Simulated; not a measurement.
A set of cells, compared by their work function (top / bottom face where they differ).

Cell A: a stack of composition Ag7Rh built on Ag (fcc, Fm-3m) (100), with 7 atoms on that crystal's sites, 8 atoms, square cell of 2.93 Å (8.6 Å²), symmetry P4mm, 14.3 Å thick under 16 Å of vacuum, in-plane vectors held at the crystal's, which may strain the added film; planes from bottom to top: Ag × 7 | Rh; spin state with PBE: run without spin, k-point mesh 16×16×1.
```yaml
crystal:
  lattice:
    - [2.93342, 0.00000, 0.00000]
    - [0.00000, 2.93342, 0.00000]
    - [0.00000, 0.00000, 30.51969]
  atoms:
    - { symbol: Ag, position: [0.50000, 0.50000, 0.26421] }
    - { symbol: Ag, position: [0.00000, 0.00000, 0.33083] }
    - { symbol: Ag, position: [0.50000, 0.50000, 0.39891] }
    - { symbol: Ag, position: [0.00000, 0.00000, 0.46687] }
    - { symbol: Ag, position: [0.50000, 0.50000, 0.53477] }
    - { symbol: Ag, position: [0.00000, 0.00000, 0.60244] }
    - { symbol: Ag, position: [0.50000, 0.50000, 0.66994] }
    - { symbol: Rh, position: [0.00000, 0.00000, 0.73202] }
```

Cell B: a stack of composition Ag7Rh built on Ag (fcc, Fm-3m) (100), with 7 atoms on that crystal's sites, 8 atoms, square cell of 2.93 Å (8.6 Å²), symmetry P4mm, 14.1 Å thick under 16 Å of vacuum, in-plane vectors held at the crystal's, which may strain the added film; planes from bottom to top: Ag × 6 | Rh | Ag; spin state with PBE: run without spin, k-point mesh 16×16×1.
```yaml
crystal:
  lattice:
    - [2.93342, 0.00000, 0.00000]
    - [0.00000, 2.93342, 0.00000]
    - [0.00000, 0.00000, 30.51969]
  atoms:
    - { symbol: Ag, position: [0.50000, 0.50000, 0.26572] }
    - { symbol: Ag, position: [0.00000, 0.00000, 0.33232] }
    - { symbol: Ag, position: [0.50000, 0.50000, 0.40033] }
    - { symbol: Ag, position: [0.00000, 0.00000, 0.46828] }
    - { symbol: Ag, position: [0.50000, 0.50000, 0.53604] }
    - { symbol: Ag, position: [0.00000, 0.00000, 0.60334] }
    - { symbol: Rh, position: [0.50000, 0.50000, 0.66612] }
    - { symbol: Ag, position: [0.00000, 0.00000, 0.72785] }
```

Plane-wave PAW calculations with the program, its PAW set soft_1, cutoff 420 eV, 500 eV for r2SCAN. The structures are at rest with PBE, within the held lattices; other levels are single points on them. Neutral cells; Fermi-Dirac smearing of at most 0.10 eV in the solids, energies taken to zero width. The lattices are those relaxed with PBE or held as stated, so at other levels the solids can be strained, which adds to the spread. The structures are the rest points that the relaxations reached, not proven lowest. No correction for cell size. The runs are scalar-relativistic, without spin-orbit coupling. A dispersion term ran beside these levels; it doesn't touch the electrons. Vacuum level less Fermi level; the slabs are metallic.

Task: What does r2SCAN give for the work function (top / bottom face where they differ) of each cell (eV)?

Result: 
```tsv
system	r2SCAN
A	5.05 / 4.19
B	4.28 / 4.19
```

With r2SCAN the top face's value of A exceeds that of B by 0.77 eV.

Task: How do the other levels compare?

Result: 
```tsv
cell	PBE
A	5.07 / 4.25
B	4.35 / 4.24
```

With PBE the top face's value of A exceeds that of B by 0.72 eV.
